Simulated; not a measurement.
Starting geometry of a relaxation of a model of amorphous Si30N41Li3, as a machine-learned potential (CHGNet) left it. It is a model cell: composition and starting density were chosen by hand, and all elements were melted together.

```xyz
74
Lattice="9.3453 0.0000 0.0000 0.0000 9.3453 0.0000 0.0000 0.0000 9.3453" Properties=species:S:1:pos:R:3 pbc="T T T"
Si     0.1595     4.9781     6.7221
Si     5.8253     1.0989     0.7085
Si     2.0498     0.7203     8.3841
Si     8.8937     8.0601     2.1894
Si     1.4597     0.9579     2.1355
Si     2.6405     8.0667     7.1343
Si     6.6266     0.4190     7.2041
Si     2.4172     5.1944     2.0772
Si     5.2512     7.5442     8.8613
Si     0.4348     3.5133     3.7549
Si     6.0351     2.5834     5.0889
Si     9.1298     9.2355     6.8254
Si     7.4088     5.0766     2.0665
Si     5.0910     6.4817     2.6615
Si     3.8062     1.2285     5.9901
Si     3.0623     2.3696     0.6608
Si     7.3623     5.0026     4.5967
Si     3.6940     6.8915     4.5284
Si     4.0371     1.4913     3.2081
Si     9.3119     6.6212     0.2952
Si     5.9479     8.5496     2.7158
Si     2.7385     5.5879     8.8029
Si     7.8965     1.3971     2.7978
Si     3.4140     3.9056     4.5866
Si     1.7315     9.0505     4.5544
Si     5.1846     5.1511     6.6370
Si     5.0258     4.0033     0.2069
Si     2.7258     3.5867     7.3749
Si     7.6080     6.7179     7.0559
Si     8.7541     1.9513     5.6491
N      3.3416     0.2828     7.3037
N      4.7399     2.3048     0.1935
N      4.0136     5.3902     5.3521
N      7.3618     1.6704     1.1859
N      4.2504     4.4345     7.9315
N      6.5387     4.4979     0.7153
N      8.1803     1.4006     7.2553
N      1.9642     4.3229     3.5499
N      7.6234     8.9324     2.9622
N      7.6527     8.3900     6.7304
N      1.1598     8.7061     2.9468
N      5.9005     9.2231     8.7182
N      5.5714     7.3875     1.2750
N      0.2244     1.9780     2.8145
N      8.3660     5.9287     5.6823
N      2.7509     2.1232     2.3287
N      1.5515     5.9613     0.7219
N      6.2703     5.4603     3.3053
N      3.3688     6.3920     2.8480
N      8.7381     5.9189     8.1356
N      3.0821     2.8289     5.9252
N      0.2012     3.4766     5.6110
N      5.5284     1.3235     6.1834
N      5.1136     0.5901     2.2324
N      1.7852     5.0189     7.3674
N      2.0545     2.4728     8.5035
N      0.4582     0.5512     5.3912
N      2.2820     0.5223     0.6731
N      6.3929     4.1175     5.8348
N      3.3956     4.3791     0.8583
N      5.9483     6.4795     7.5258
N      5.1239     7.7287     3.9800
N      2.3990     7.6301     5.4393
N      1.1124     8.7317     7.7279
N      8.4899     6.3842     1.8131
N      7.4669     1.9127     4.4344
N      8.3294     4.2770     3.3463
N      3.2438     0.5962     4.4683
N      3.4974     7.1598     8.4113
N      4.7552     2.9008     3.9343
N      9.2261     8.3222     0.5552
Li     2.3400     7.9479     1.2627
Li     7.7583     3.1701     9.2431
Li     8.5364     0.6358     0.0012
```

Calculation: PBE, scalar-relativistic without spin-orbit coupling (plane waves to 420 eV, PAW). Sampling: the zone centre alone; Fermi-Dirac width 0.02 eV; no spin polarisation. The cell may change its shape at fixed volume.

Question: What does the relaxation do?

Answer: The energy falls by 30 meV/atom in 18 steps, and the largest force component goes from 1.28 to 0.021 eV/Å. The run converged. Stress components of up to 2.5 GPa stay.

Question: Which 12 atoms move most, and how (Å, apart from the cell's own change and a common shift)?

Answer: 
```tsv
atom	dx	dy	dz
Li72	-0.35	0.11	-0.20
Li74	-0.31	-0.27	0.05
N60	0.18	0.35	-0.03
Si16	-0.06	-0.26	-0.06
Si3	-0.16	0.06	-0.20
N58	-0.22	0.08	-0.12
N36	0.11	-0.09	-0.14
N35	0.13	-0.13	-0.04
Li73	0.05	-0.16	0.08
N64	-0.01	-0.17	-0.07
Si22	0.00	0.14	0.08
N32	-0.06	0.01	0.13
```
